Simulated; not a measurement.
# Response to strain in SiC

Take SiC in the wurtzite structure (space group P6_3mc, No. 186; a = 3.0760 Å, c = 5.0478 Å) as the base. Axes: x lies along a and z along c of the hexagonal cell.

Strains are applied to the cell and any free atomic positions relax; under biaxial strain the out-of-plane vector relaxes too.

Level of theory: PBEsol, without spin-orbit coupling.

Notes on the quantities. in-plane stress: mean in-plane stress (compression positive).

| change | width of the top valence band | in-plane stress |
|---|---|---|
| base | 3.93 eV | – |
| biaxial strain −3.00 %, plane normal [001], relaxed out of plane | 4.33 eV | ___ |
| biaxial strain −2.40 %, plane normal [001], relaxed out of plane | 4.23 eV | +15.9 GPa |
| biaxial strain −1.80 %, plane normal [001], relaxed out of plane | ___ | +11.6 GPa |
| biaxial strain −1.20 %, plane normal [001], relaxed out of plane | 4.05 eV | +7.6 GPa |
| biaxial strain −0.60 %, plane normal [001], relaxed out of plane | ___ | +3.7 GPa |

Q: Some entries are withheld; estimate them.

A: 
- biaxial strain −3.00 %, plane normal [001], relaxed out of plane, in-plane stress: +20.3 GPa
- biaxial strain −1.80 %, plane normal [001], relaxed out of plane, width of the top valence band: 4.14 eV
- biaxial strain −0.60 %, plane normal [001], relaxed out of plane, width of the top valence band: 3.98 eV

The levels and masses belong to the bands next to the band gap. No phonon test of stability was made.
